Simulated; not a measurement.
The parent structure is PbTe in the rock salt structure (space group Fm-3m, No. 225; a = 6.443 Å). Axes: x, y, z lie along the cube axes.

Method: Kohn–Sham DFT with the PBEsol functional, run with PAW and 420 eV plane waves, scalar-relativistic without spin-orbit coupling.

Base values:

```
Item                               Result
-----------------------------  ----------
Band gap                          0.65 eV
Shortest interatomic distance  6.088 bohr
```

Now apply this change: a free-standing slab of 5 layers (10 atoms, 2 a layer) is cut normal to the z axis, with 15 Å of vacuum and the in-plane cell held at bulk.

Q: What does the calculation give for the band gap, gap character, shortest interatomic distance, excess energy per area of both faces and change of the spacing d23 from its bulk value of 3.221 Å after the change?

A: The band gap goes up by 0.13 eV (0.65 eV → 0.78 eV); the gap character comes out as direct at X; the shortest interatomic distance decreases by 0.332 bohr, from 6.088 bohr to 5.756 bohr; the excess energy per area of both faces (slab less bulk energy over the cell's area: twice a surface energy) amounts to 0.49 J/m²; the change of the spacing d23 from its bulk value of 3.221 Å comes out as +1.4 %.

The excess energy carries the mismatch between the slab's and the bulk's meshes. Spin-orbit coupling, missing from the scalar runs, can matter with Pb and Te. Whether these cells are dynamically stable was not tested. k-point labels follow each cell's own Brillouin zone.
